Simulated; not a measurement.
Response to strain in Nb3Al

Take Nb3Al in the A15 (Cr3Si type) structure (space group Pm-3n, No. 223; a = 5.143 Å; a cell from a computed database, its experimental status unchecked) as the base. Axes: x, y, z lie along the cube axes.

Strains are applied to the cell and any free atomic positions relax; under biaxial strain the out-of-plane vector relaxes too.

Computed with PBEsol (PAW, scalar-relativistic without spin-orbit coupling).

Notes on the quantities. energy relative to the base: free energy F; pressure: mean of the normal stresses, compression positive.

| variant | energy relative to the base | space group | pressure | volume per atom |
|---|---|---|---|---|
| base | 0 meV/atom | Pm-3n (No. 223) | 0.0 GPa | 17.01 Å³ |
| biaxial strain +4.62 %, plane normal [110], relaxed out of plane | +38 meV/atom | Cccm (No. 66) | -5.7 GPa | 17.75 Å³ |
| isotropic strain −3.89 % | +139 meV/atom | Pm-3n (No. 223) | 25.7 GPa | 15.10 Å³ |
| uniaxial strain ε_zz = +0.73 % | +0.6 meV/atom | P4_2/mmc (No. 131) | -1.2 GPa | 17.13 Å³ |
| uniaxial strain ε_zz = +5.65 % | +36 meV/atom | P4_2/mmc (No. 131) | -7.9 GPa | 17.97 Å³ |

Without a gap, meshes like the base's 9×9×9 leave anisotropic stresses uncertain by several tenths of a GPa, and small strain energies with them. Stability against distortions was not tested. The final runs are not spin-polarised. This suits Nb3Al, a nonmagnetic metal that becomes superconducting at low temperature.
